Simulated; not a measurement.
CuI (F-43m): electron mass 0.149 mₑ, hole mass 0.666 mₑ, dielectric constants ε∞ = 6.37 and ε₀ = 8.08, effective LO phonon energy 17.1 meV (band masses from PBEsol with spin-orbit coupling, rigid bands, cell and atoms relaxed with PBEsol; dielectric constants and zone-centre modes from PBE on its own relaxed cell).

**Question.** Estimate a shallow donor's binding energy, its radius and the Mott density in the hydrogenic model.

**Answer.** E_d = 13.606 eV × m/ε₀² = 31.1 meV and a = 0.0529 nm × ε₀/m = 2.87 nm; n^(1/3) a = 0.26 gives 7.4e17 cm⁻³. The orbit spans many cells, so the model is sensible.

**Question.** Bracket the exciton binding energy.

**Answer.** The reduced mass is 0.122 mₑ, which gives 25.4 meV with ε₀ and 40.8 meV with ε∞. Both lie over the phonon energy, so the ions can't follow and ε∞ is the better guide.

Isotropic masses (harmonic means over directions) and a parabolic band; the masses carry the functional's gap error.
